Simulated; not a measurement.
A calculation on a hypothetical form of Ge (Fd-3m, No. 227, 4 atoms in the primitive cell; start COD 1563565), in which the atoms form a network of corner-sharing tetrahedra and not the diamond structure of real germanium, returned cubic lattice constant a 7.617 Å, cohesive energy 3.15 eV/atom.

### Question
Which level of theory produced these numbers?
A) PBE
B) r²SCAN+rVV10
C) PBEsol
D) PBE-D3(BJ)

### Answer
A, PBE

The others give: PBEsol 7.490 Å, 3.56 eV/atom; r²SCAN+rVV10 7.461 Å, 3.32 eV/atom; PBE-D3(BJ) 7.526 Å, 3.38 eV/atom.

Unless a cell is named, each level is at its own relaxed cell (PBE 27.62, PBE-D3(BJ) 26.64, PBEsol 26.26, r²SCAN+rVV10 25.96 Å³/atom).

Caveats: the relaxation could not lower the start's symmetry, so the cell can be a saddle point above a distorted one (PBEsol, r²SCAN+rVV10, PBE-D3(BJ), PBE). The program's density-functional and Hartree–Fock values are scalar-relativistic unless marked +SOC, with PAW data made under PBE.
